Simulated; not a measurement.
KMgH$_{3}$ (Pm-3m), the program with PBEsol, rigid bands: band gap 2.36 eV, N_c = 5.27e18 cm⁻³ and N_v = 5.07e19 cm⁻³ at 300 K, conductivity masses of 0.359 mₑ (electrons) and 0.681 mₑ (holes). Take k_BT = 0.02585 eV.

**Question.** A film of it is 8 nm thick. Estimate the confinement energies in an infinite well.

**Answer.** ħ²π²/(2m t²) = 0.376 eV·nm²/(m/mₑ × t²) gives 16.4 meV for electrons and 8.63 meV for holes, so the gap would widen by the sum of the two. Finite barriers and nonparabolic bands lower this, and with several valleys or bands the heaviest mass along the normal sets the lowest level, not this average.

**Question.** Find the intrinsic carrier density and the intrinsic Fermi level.

**Answer.** n_i = √(N_c N_v) exp(−E_g/2k_BT) = 1.63e19 × exp(−E_g/2k_BT), or about 0.2 cm⁻³. The level lies (k_BT/2) ln(N_v/N_c) = 29 meV from mid-gap (positive towards the conduction band). Each 0.1 eV added to the gap lowers n_i by a factor of 6.9.

**Question.** What built-in voltage has an abrupt junction with N_A = 1e17 and N_D = 1e18 cm⁻³, all dopants ionised?

**Answer.** V_bi = E_g/e − (k_BT/e) ln(N_c N_v/(N_A N_D)) = 2.36 − 0.02585 × 7.89 = 2.16 V. It follows the computed gap one for one.

PBEsol usually underestimates band gaps, so the real n_i is probably lower and the real V_bi higher. Rigid, parabolic bands with the computed gap; masses take one relaxation time for all states. Spin-orbit coupling is left out; where it splits the top of the valence band, N_v and the p-type Seebeck coefficient come out somewhat high without it.

Formula and space group known from diffraction (Crystallography Open Database), not checked to be the room-temperature form: KMgH3 (Pm-3m).
